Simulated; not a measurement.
## MgO, response to strain

Take MgO in the rock salt structure (space group Fm-3m, No. 225) as the base.

```yaml
crystal:
  lattice:
    - [0.00000, 2.12687, 2.12687]
    - [2.12687, 0.00000, 2.12687]
    - [2.12687, 2.12687, 0.00000]
  atoms:
    - { symbol: Mg, position: [0.00000, 0.00000, 0.00000] }
    - { symbol: O, position: [0.50000, 0.50000, 0.50000] }
```

Cartesian axes are those of the cell as printed.

Strains are applied to the cell and any free atomic positions relax.

The values are results of PBE (PAW; 420 eV plane waves; no spin-orbit coupling), not measurements.

Candidates:
(a) uniaxial strain ε_zz = −1.00 %
(b) uniaxial strain ε_zz = −2.00 %
(c) uniaxial strain ε_zz = −3.00 %
(d) uniaxial strain ε_zz = −0.50 %

Base values:

Band gap: 4.46 eV

Problem. Order them by band gap, highest first.

Solution. (c) uniaxial strain ε_zz = −3.00 % (4.72 eV), (b) uniaxial strain ε_zz = −2.00 % (4.64 eV), (a) uniaxial strain ε_zz = −1.00 % (4.55 eV), (d) uniaxial strain ε_zz = −0.50 % (4.50 eV)

No phonon test of stability was made.
